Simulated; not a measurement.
Structures of equal composition on the (000-1) surface of 4H silicon carbide (C plane on top): (√3x√3)R30° B adatom at H3; (√3x√3)R30° B adatom at T4. The slabs share one bottom face, and each structure is named by its start. These are constructed structures in small cells; real faces may alloy, dewet or reconstruct in larger ones, and not all known structures of the face are among them. Slabs of about 11 Å, Fermi-Dirac smearing of 0.025 eV. Bottom of the slabs: H caps. Relaxed from the named starts with such symmetry as they have, on meshes of like density; energies extrapolated to zero smearing; spin only where a row says so; no spin-orbit coupling, no U. Brackets mark spin-polarised runs, whose order is one that fits the cell. Where a second, spin-polarised start was run, the lower counts.

The numbers are results of r2SCAN, at the PBE geometry (plane waves to 500 eV, PAW), not measurements.

Task: Put the candidates in order of energy per 1x1 cell, lowest first, for r2SCAN, at the PBE geometry.

Result: (√3x√3)R30° B adatom at H3 (0.000 eV, gap 2.25 eV on the mesh), (√3x√3)R30° B adatom at T4 (0.297 eV (3 B–C bonds formed), gap 2.31 eV on the mesh)
